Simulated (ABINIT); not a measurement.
A self-consistent single point of RbH (Fm-3m, 2 atoms in the cell) with ABINIT.

Method of the run: PBEsol, spin-orbit coupling, norm-conserving pseudopotentials (PseudoDojo nc-fr-04 PBEsol standard) (plane waves; ABINIT).

```xyz
2
Lattice="0.0000 3.0041 3.0041 3.0041 0.0000 3.0041 3.0041 3.0041 0.0000" Properties=species:S:1:pos:R:3 pbc="T T T"
Rb     3.0041     3.0041     3.0041
H      0.0000     0.0000     0.0000
```

Reference input (self-consistent single point, DFT, PBEsol, plane waves, norm-conserving pseudopotentials (PseudoDojo nc-sr-04 PBEsol standard)): pseudos = [Rb.upf, H.upf]; ecut = 72 Ry; occopt = 1; ngkpt = 5 5 5; nshiftk = 1; shiftk = 0 0 0; potentials = PseudoDojo nc-sr-04 PBEsol standard; nband = 9; kptopt = 1; nstep = 50; toldfe = 1e-09 Ha; diemac = 4. This run's input differs from it in these lines:

```diff
@@ -1,2 +1,2 @@
-# RbH, PseudoDojo nc-sr-04 PBEsol standard
+# RbH, PseudoDojo nc-fr-04 PBEsol standard
 pp_dirpath "./"
@@ -16,4 +16,6 @@
 ecut 72 Ry
+nspinor 2
+nspden 1
 occopt 1
-nband 9
+nband 18
 kptopt 1
```

Its files differ too (potentials: PseudoDojo nc-sr-04 PBEsol standard → PseudoDojo nc-fr-04 PBEsol standard).

Output (repeated stretches shortened):

```
--- !BeginCycle
solver: {iscf: 7, nstep: 50, nline: 4, wfoptalg: 0, }
tolerances: {toldfe: 1.00E-09, }
...

     iter   Etot(hartree)      deltaE(h)  residm     vres2
 ETOT  1  -27.605760196373    -2.761E+01 2.368E-02 2.041E+02
 ETOT  2  -27.631361236216    -2.560E-02 4.856E-03 1.357E+01
 ETOT  3  -27.632713499776    -1.352E-03 6.738E-04 1.193E-01
 ETOT  4  -27.632717255158    -3.755E-06 3.232E-04 1.836E-03
 ETOT  5  -27.632717327404    -7.225E-08 8.045E-05 2.145E-04
 ETOT  6  -27.632717334355    -6.951E-09 2.872E-05 8.345E-06
 ETOT  7  -27.632717334538    -1.830E-10 9.325E-06 6.662E-07
 ETOT  8  -27.632717334562    -2.434E-11 3.521E-06 4.352E-09
 At SCF step    8, etot is converged :
  for the second time, diff in etot=  2.434E-11 < toldfe=  1.000E-09

 Cartesian components of stress tensor (hartree/bohr^3)
  sigma(1 1)=  1.63138162E-05  sigma(3 2)=  0.00000000E+00
  sigma(2 2)=  1.63138162E-05  sigma(3 1)=  0.00000000E+00
  sigma(3 3)=  1.63138162E-05  sigma(2 1)=  0.00000000E+00

 ----iterations are completed or convergence reached----

 reduced coordinates (array xred) for    2 atoms
       0.500000000000      0.500000000000      0.500000000000
       0.000000000000      0.000000000000      0.000000000000
 cartesian forces (eV/Angstrom) at end:
    1     -0.00000000000000    -0.00000000000000    -0.00000000000000
    2     -0.00000000000000    -0.00000000000000    -0.00000000000000
 frms,max,avg= 0.0000000E+00 0.0000000E+00   0.000E+00  0.000E+00  0.000E+00 e/A
   [... lines left out ...]
 Fermi (or HOMO) energy (hartree) =  -0.01928   Average Vxc (hartree)=  -0.27072
   [... lines left out ...]
total_energy        : -2.76327173345621E+01
total_energy_eV     : -7.51924478485645E+02
band_energy         : -4.33663990079441E+00
...

-Cartesian components of stress tensor (GPa)         [Pressure= -4.7997E-01 GPa]
- sigma(1 1)=  4.79968963E-01  sigma(3 2)=  0.00000000E+00
- sigma(2 2)=  4.79968963E-01  sigma(3 1)=  0.00000000E+00
- sigma(3 3)=  4.79968963E-01  sigma(2 1)=  0.00000000E+00

 Calculation completed.
```

The run converged in 8 iterations. Against the reference run the pressure stays at -0.48 GPa and the gap on the mesh stays at 3.274 eV.

The starting cell comes from a database of computed structures (which also holds hypothetical and non-ambient phases and stackings), without a prior relaxation at this level.

Cost on one core of a shared machine: roughly 80 s.
